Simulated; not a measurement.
CdTe (F-43m), PBEsol with spin-orbit coupling, rigid bands run with an electronic-structure code: Condition of this run: hydrostatic pressure 10 GPa (the target of the relaxation). The zincblende structure is kept here as a hypothetical phase: real CdTe turns into denser, metallic rocksalt well below this pressure. band gap 0.86 eV, N_c = 5.68e17 cm⁻³ and N_v = 1.23e19 cm⁻³ at 300 K, conductivity masses of 0.0846 mₑ (electrons) and 0.400 mₑ (holes). Take k_BT = 0.02585 eV.

Task: What thermal injection velocity √(2k_BT/πm) limits a ballistic channel?

Result: 1.85e7 cm/s for electrons and 8.51e6 cm/s for holes, a ratio of √(m_h/m_e) = 2.17, for dilute carriers.

Task: What built-in voltage has an abrupt junction with N_A = 1e16 and N_D = 1e17 cm⁻³, all dopants ionised?

Result: V_bi = E_g/e − (k_BT/e) ln(N_c N_v/(N_A N_D)) = 0.86 − 0.02585 × 8.85 = 0.63 V. It follows the computed gap one for one.

Task: Find the intrinsic carrier density and the intrinsic Fermi level.

Result: n_i = √(N_c N_v) exp(−E_g/2k_BT) = 2.64e18 × exp(−16.63) = 1.6e11 cm⁻³. The level lies (k_BT/2) ln(N_v/N_c) = 40 meV from mid-gap (positive towards the conduction band). Each 0.1 eV added to the gap lowers n_i by a factor of 6.9.

Rigid, parabolic bands with the computed gap, which PBEsol typically puts too low, so that n_i comes out too high and V_bi too low; masses take one relaxation time for all states.
